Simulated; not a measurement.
Consider this model of molten Si20P4O50. The frame is taken from the liquid, at a set temperature of 3400 K (mean kinetic temperature of the stretch 3454 K), run with the CHGNet potential and a short-range wall. O atoms were pushed apart under 1.9 Å during the dynamics, to hinder bonds among them. The volume is set by the preparation, not predicted. It is a model cell: composition and starting density were chosen by hand, and all elements were melted together. The stretch lasted under a few ps.

```xyz
74
Lattice="10.2213 0.0000 0.0000 0.0000 10.2213 0.0000 0.0000 0.0000 10.2213" Properties=species:S:1:pos:R:3 pbc="T T T"
Si     2.1437     0.7700     4.9313
Si     4.8688     9.4284     6.9986
Si     3.7690     7.8509     9.2517
Si     0.2366     9.3488     6.6612
Si     6.1448     2.2743     7.7613
Si     8.4226     4.0635     2.0563
Si     1.9097     7.0534     5.3068
Si     2.6562     2.2034     6.9867
Si     7.6226     7.7660     7.9114
Si     3.5994     5.5884     1.3604
Si     2.8403     4.5426     6.3500
Si     3.4120     4.0252     8.9567
Si     9.6994     2.0025     3.4500
Si     3.8255     9.1163     3.9763
Si     6.1053     8.4155     1.4054
Si     0.6399     6.2475     2.3477
Si     8.9387     8.1573     0.5818
Si     6.4813     6.0035     2.9310
Si     8.4464     2.6916     9.5491
Si     1.1030     9.6037     9.4237
P      8.5297     3.2383     6.4943
P      0.8374     1.8496     0.8602
P      7.2913     5.6844     5.6002
P      7.8901     9.9623     3.5156
O      1.4058     3.3491     6.5573
O      7.8431     9.1587     1.3118
O      6.9290     6.3577     7.0308
O      1.6785     2.7921     1.4801
O      6.8865     4.4884     2.3967
O      6.3680     4.8011     4.9332
O      7.7386     7.6671     9.4138
O      8.5838     4.8177     5.6981
O      7.0187     2.0730     9.1387
O      8.7803     3.2011     3.3645
O      0.9299     9.8395     7.9352
O      6.4225     8.9292     7.3154
O      3.3924     6.6134     0.1003
O      3.5927     4.0651     0.4211
O     10.1128     2.3570     9.7284
O      2.6355     2.4733     8.6965
O      8.0325     3.9076     0.2738
O      9.3923     0.2919     3.2235
O      2.5906     8.8372     9.4013
O      3.6308     3.1062     6.0823
O      9.8107     1.6416     1.6224
O      7.1852     2.4734     6.3587
O      9.7865     9.1630     9.8068
O      2.4306     5.3710     5.0750
O      3.6905     8.3049     7.4340
O      3.0905     4.9682     7.8178
O      2.9935     0.2525     3.7188
O      1.5169     7.5766     6.6189
O      8.9804     3.8046     7.8385
O      0.5952     7.4062     1.1882
O      6.6869     6.9623     1.6743
O      5.3364     8.7163     2.7230
O      5.1507     8.5973     0.1355
O      9.5839     2.2640     6.0787
O      2.9778     7.7474     4.3746
O      4.8693     9.4586     5.1477
O      0.6390     9.8406     5.1968
O      2.2500     5.6678     2.1237
O      4.5635     6.1331     2.4815
O      2.4470     0.7208     6.4613
O      5.0362     3.4369     8.0965
O      1.3289     0.5218     0.2458
O      5.0042     0.7591     7.4807
O      9.3649     8.2708     7.2571
O      9.7535     5.1302     1.8447
O      0.4430     6.6757     4.0324
O      7.5695     6.2971     4.1120
O      6.9022     0.8748     3.8025
O      8.3485     8.6969     4.1273
O      0.9343     1.8984     4.1815
```

These are PBE, scalar-relativistic without spin-orbit coupling (plane waves to 420 eV, PAW) values and carry that method's errors. Sampling: the zone centre alone; Fermi-Dirac width 0.1 eV; no spin polarisation.

Question: What static pressure (without the ions' kinetic part) does the frame have on this sampling and cutoff?

Answer: -0.16 GPa

Question: Predict the force on each atom.

Answer: 
```json
[
 {"atom": "Si1", "Fx": "-9.57", "Fy": "1.08", "Fz": "-3.57"},
 {"atom": "Si2", "Fx": "2.37", "Fy": "-0.46", "Fz": "-3.06"},
 {"atom": "Si3", "Fx": "1.61", "Fy": "0.83", "Fz": "2.21"},
 {"atom": "Si4", "Fx": "-0.64", "Fy": "-5.26", "Fz": "-2.10"},
 {"atom": "Si5", "Fx": "-3.75", "Fy": "-0.75", "Fz": "-0.71"},
 {"atom": "Si6", "Fx": "0.09", "Fy": "3.21", "Fz": "-3.75"},
 {"atom": "Si7", "Fx": "-2.45", "Fy": "-5.59", "Fz": "-7.99"},
 {"atom": "Si8", "Fx": "-3.21", "Fy": "4.82", "Fz": "3.64"},
 {"atom": "Si9", "Fx": "0.01", "Fy": "2.93", "Fz": "-7.14"},
 {"atom": "Si10", "Fx": "-0.28", "Fy": "-1.90", "Fz": "-1.52"},
 {"atom": "Si11", "Fx": "-4.59", "Fy": "-5.23", "Fz": "-3.69"},
 {"atom": "Si12", "Fx": "3.50", "Fy": "-7.92", "Fz": "4.80"},
 {"atom": "Si13", "Fx": "4.97", "Fy": "-7.52", "Fz": "-0.57"},
 {"atom": "Si14", "Fx": "4.43", "Fy": "-3.13", "Fz": "-0.33"},
 {"atom": "Si15", "Fx": "0.49", "Fy": "0.76", "Fz": "-1.47"},
 {"atom": "Si16", "Fx": "1.95", "Fy": "-0.79", "Fz": "3.19"},
 {"atom": "Si17", "Fx": "1.97", "Fy": "0.86", "Fz": "-2.42"},
 {"atom": "Si18", "Fx": "-3.30", "Fy": "-2.99", "Fz": "-0.33"},
 {"atom": "Si19", "Fx": "4.42", "Fy": "3.03", "Fz": "-1.72"},
 {"atom": "Si20", "Fx": "0.94", "Fy": "-3.04", "Fz": "2.79"},
 {"atom": "P21", "Fx": "4.14", "Fy": "1.08", "Fz": "-0.17"},
 {"atom": "P22", "Fx": "-2.92", "Fy": "0.06", "Fz": "-5.00"},
 {"atom": "P23", "Fx": "1.11", "Fy": "-0.19", "Fz": "-1.45"},
 {"atom": "P24", "Fx": "2.49", "Fy": "2.08", "Fz": "1.90"},
 {"atom": "O25", "Fx": "2.89", "Fy": "0.58", "Fz": "0.95"},
 {"atom": "O26", "Fx": "-2.15", "Fy": "-0.48", "Fz": "0.67"},
 {"atom": "O27", "Fx": "1.79", "Fy": "1.04", "Fz": "-0.93"},
 {"atom": "O28", "Fx": "3.40", "Fy": "2.23", "Fz": "1.25"},
 {"atom": "O29", "Fx": "0.21", "Fy": "1.04", "Fz": "0.02"},
 {"atom": "O30", "Fx": "-6.68", "Fy": "-3.39", "Fz": "1.24"},
 {"atom": "O31", "Fx": "1.69", "Fy": "-1.01", "Fz": "4.85"},
 {"atom": "O32", "Fx": "1.29", "Fy": "-1.97", "Fz": "1.55"},
 {"atom": "O33", "Fx": "0.50", "Fy": "-1.69", "Fz": "-0.96"},
 {"atom": "O34", "Fx": "-1.82", "Fy": "2.05", "Fz": "0.40"},
 {"atom": "O35", "Fx": "0.56", "Fy": "3.27", "Fz": "-1.69"},
 {"atom": "O36", "Fx": "1.97", "Fy": "-2.22", "Fz": "1.32"},
 {"atom": "O37", "Fx": "1.05", "Fy": "1.45", "Fz": "-3.39"},
 {"atom": "O38", "Fx": "0.73", "Fy": "2.46", "Fz": "-1.79"},
 {"atom": "O39", "Fx": "-1.26", "Fy": "-0.21", "Fz": "-1.04"},
 {"atom": "O40", "Fx": "1.44", "Fy": "1.08", "Fz": "-1.30"},
 {"atom": "O41", "Fx": "0.94", "Fy": "-0.53", "Fz": "3.46"},
 {"atom": "O42", "Fx": "-2.59", "Fy": "1.64", "Fz": "1.80"},
 {"atom": "O43", "Fx": "-3.75", "Fy": "1.92", "Fz": "1.98"},
 {"atom": "O44", "Fx": "3.34", "Fy": "-0.06", "Fz": "-1.75"},
 {"atom": "O45", "Fx": "-2.89", "Fy": "0.85", "Fz": "3.32"},
 {"atom": "O46", "Fx": "-3.33", "Fy": "-0.08", "Fz": "2.25"},
 {"atom": "O47", "Fx": "-0.04", "Fy": "-1.05", "Fz": "1.00"},
 {"atom": "O48", "Fx": "0.64", "Fy": "2.87", "Fz": "1.28"},
 {"atom": "O49", "Fx": "3.50", "Fy": "-0.29", "Fz": "2.22"},
 {"atom": "O50", "Fx": "-0.30", "Fy": "5.77", "Fz": "0.47"},
 {"atom": "O51", "Fx": "0.52", "Fy": "-0.33", "Fz": "-1.46"},
 {"atom": "O52", "Fx": "-2.53", "Fy": "2.60", "Fz": "4.32"},
 {"atom": "O53", "Fx": "-2.47", "Fy": "-1.10", "Fz": "3.53"},
 {"atom": "O54", "Fx": "-4.05", "Fy": "1.42", "Fz": "-0.63"},
 {"atom": "O55", "Fx": "2.59", "Fy": "-0.79", "Fz": "-1.16"},
 {"atom": "O56", "Fx": "-3.65", "Fy": "2.10", "Fz": "3.52"},
 {"atom": "O57", "Fx": "-1.46", "Fy": "-0.61", "Fz": "-2.92"},
 {"atom": "O58", "Fx": "-1.74", "Fy": "-0.37", "Fz": "-1.93"},
 {"atom": "O59", "Fx": "2.31", "Fy": "3.21", "Fz": "-2.20"},
 {"atom": "O60", "Fx": "-0.52", "Fy": "-0.07", "Fz": "3.66"},
 {"atom": "O61", "Fx": "1.57", "Fy": "0.45", "Fz": "0.63"},
 {"atom": "O62", "Fx": "-4.69", "Fy": "0.26", "Fz": "1.20"},
 {"atom": "O63", "Fx": "4.20", "Fy": "-1.11", "Fz": "1.90"},
 {"atom": "O64", "Fx": "1.99", "Fy": "-0.38", "Fz": "0.70"},
 {"atom": "O65", "Fx": "0.77", "Fy": "-0.05", "Fz": "1.22"},
 {"atom": "O66", "Fx": "1.91", "Fy": "1.27", "Fz": "1.67"},
 {"atom": "O67", "Fx": "0.98", "Fy": "2.40", "Fz": "0.41"},
 {"atom": "O68", "Fx": "-4.06", "Fy": "-0.10", "Fz": "-0.14"},
 {"atom": "O69", "Fx": "-1.96", "Fy": "-1.10", "Fz": "0.73"},
 {"atom": "O70", "Fx": "2.13", "Fy": "0.18", "Fz": "-1.33"},
 {"atom": "O71", "Fx": "1.84", "Fy": "4.50", "Fz": "0.39"},
 {"atom": "O72", "Fx": "1.22", "Fy": "-2.19", "Fz": "-1.18"},
 {"atom": "O73", "Fx": "-2.31", "Fy": "-0.86", "Fz": "0.31"},
 {"atom": "O74", "Fx": "2.50", "Fy": "-0.59", "Fz": "0.04"}
]
```
(forces in eV/Å)
